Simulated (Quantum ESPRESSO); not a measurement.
A self-consistent single point of CaF2 (Fm-3m, 3 atoms in the cell) with Quantum ESPRESSO.

Method: PBE, PSlibrary PAW (PBE) pseudopotentials (plane waves; Quantum ESPRESSO).

```xyz
3
Lattice="-2.6905 0.0000 2.6905 0.0000 2.6905 2.6905 -2.6905 2.6905 0.0000" Properties=species:S:1:pos:R:3 pbc="T T T"
Ca     0.0000     0.0000     0.0000
F     -4.0357     4.0357     4.0357
F     -1.3452     1.3452     1.3452
```

Reference input (self-consistent single point, DFT, PBE, plane waves, PSlibrary PAW (PBE) pseudopotentials): ecutwfc = 55 Ry; ecutrho = 330 Ry; occupations = fixed; potentials = {Ca: Ca.pbe-spn-kjpaw_psl.1.0.0.UPF, F: F.pbe-n-kjpaw_psl.1.0.0.UPF}; K_POINTS = automatic 11 11 11 0 0 0; nbnd = 16; conv_thr = 1e-11 Ry; mixing_beta = 0.3. This run's input differs from it in these lines:

```diff
@@ -30,3 +30,3 @@
 K_POINTS {automatic}
-11 11 11  0 0 0
+6 6 6  0 0 0
```

Output (repeated stretches shortened):

```
     Self-consistent Calculation

     iteration #  1     ecut=    55.00 Ry     beta= 0.30

     total energy              =    -252.72664411 Ry
     estimated scf accuracy    <       0.35253496 Ry

     iteration #  2     ecut=    55.00 Ry     beta= 0.30

     total energy              =    -252.78347297 Ry
     estimated scf accuracy    <       0.03026865 Ry

     iteration #  3     ecut=    55.00 Ry     beta= 0.30

     total energy              =    -252.79631622 Ry
     estimated scf accuracy    <       0.01044744 Ry

   [... 14 blocks of this kind left out ...]

     iteration # 18     ecut=    55.00 Ry     beta= 0.30

     total energy              =    -252.79892054 Ry
     estimated scf accuracy    <          1.4E-11 Ry

     iteration # 19     ecut=    55.00 Ry     beta= 0.30
     End of self-consistent calculation

     highest occupied, lowest unoccupied level (ev):     3.8285   11.3893

!    total energy              =    -252.79892054 Ry
     estimated scf accuracy    <          1.7E-13 Ry

     convergence has been achieved in  19 iterations

     Forces acting on atoms (cartesian axes, Ry/au):

     atom    1 type  1   force =     0.00000000    0.00000000    0.00000000
   [... zero for the other atoms too ...]

     Total force =     0.000000     Total SCF correction =     0.000000

          total   stress  (Ry/bohr**3)                   (kbar)     P=       59.67
   0.00040563   0.00000000   0.00000000           59.67        0.00        0.00
   0.00000000   0.00040563  -0.00000000            0.00       59.67       -0.00
   0.00000000   0.00000000   0.00040563            0.00        0.00       59.67

   JOB DONE.
```

The run converged in 19 iterations. Against the reference run the free energy is nearly the same (within 1 meV/atom), the pressure stays at 5.97 GPa and the gap on the mesh goes from 7.574 to 7.561 eV.

The starting cell comes from a database of computed structures (which also holds hypothetical and non-ambient phases and stackings), without a prior relaxation at this level. Its lattice was rescaled by a random factor within 2.5 % of one. With a pressure of about 6 GPa the cell is away from its equilibrium volume at this level.
